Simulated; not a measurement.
The parent structure is BP in the zinc blende structure (space group F-43m, No. 216; a = 4.548 Å). Axes: x, y, z lie along the cube axes.

(Cell as relaxed with PBE.)

Levels (PAW, earlier PAW set): PBE (420 eV, no spin-orbit coupling); PBEsol (420 eV, no SOC).

Each level relaxes its own structure.

```tsv
base	PBE	PBEsol
volume per atom	11.76 Å³	11.54 Å³
lattice parameter a	4.548 Å	4.520 Å
band gap	1.25 eV	1.11 eV
```

One thing is altered: uniaxial strain ε_zz = −5.10 %, all other strain components held at zero; the atoms relax in the strained cell.

```tsv
quantity	PBE	PBEsol
valence-band top at Γ (three highest levels, from the VBM)	0.00, -0.49, -0.49 eV	[?]
stress (xx, yy, zz, yz, xz, xy; compression positive)	(4.81, 4.81, 18.25, 0.00, 0.00, 0.00) GPa	[?]
band gap	0.39 eV	[?]
```

**Question.** Given the PBE results, estimate those of PBEsol.

**Answer.** 
- valence-band top at Γ (three highest levels, from the VBM), PBEsol: 0.00, -0.50, -0.50 eV
- stress (xx, yy, zz, yz, xz, xy; compression positive), PBEsol: (5.26, 5.26, 18.57, 0.00, 0.00, 0.00) GPa
- band gap, PBEsol: 0.25 eV

PBE's band gap lies 0.14 eV above PBEsol's. Neither level is exact; PBEsol is the comparison here, not a measurement.

Whether these cells are dynamically stable was not tested. The zero or small gap of BP under uniaxial strain ε_zz = −5.10 % can change with the level of theory.
